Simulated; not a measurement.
Amorphous zirconia (Zr16O32), 48 atoms at 5.23 g/cm³, one PBE-relaxed geometry, zone centre. Methods: PBE, scalar-relativistic without spin-orbit coupling; r2SCAN, scalar-relativistic without spin-orbit coupling; HSE06, scalar-relativistic without spin-orbit coupling. Plane waves to 420 eV (r2SCAN 500 eV); exact exchange is cut at the cell's faces. All rungs ran without spin polarisation.

It comes from a melt-quench run on a machine-learned potential (CHGNet), relaxed afterwards by DFT. O atoms were pushed apart under 1.9 Å during the dynamics, to hinder bonds among them. The hot cell started wider than the set density and was brought back towards it in steps. It is the lowest in DFT energy of 2 quenches. It is a model cell: composition and starting density were chosen by hand, and all elements were melted together. No dispersion term was used. Its density started from a set value of 4.99 and ended at 5.23 g/cm³. The quench (nominally 480 K/ps over its main leg) was far faster than any real one, so the model tends to hold more defects than a real film. One small periodic cell is one sample of the glass; other quenches scatter about these values. Volume and shape were free in the relaxation.

The relaxation ran on one k-point at (1/4, 1/4, 1/4). At PBE the gap is 3.66 eV on a 2×2×2 Γ-centred mesh, and the spacing at the zone centre alone 3.69 eV.

**Question.** What zone-centre spacing does r2SCAN give, roughly?

**Answer.** 4.15 eV (+0.46 eV against PBE).

**Question.** What zone-centre spacing does HSE06 give, roughly?

**Answer.** 5.24 eV (+1.55 eV against PBE).

The highest filled and the lowest empty state spread over these numbers of atoms (participation numbers): PBE: 10.4 and 24.7; r2SCAN: 10.1 and 24.0; HSE06: 9.7 and 24.9.
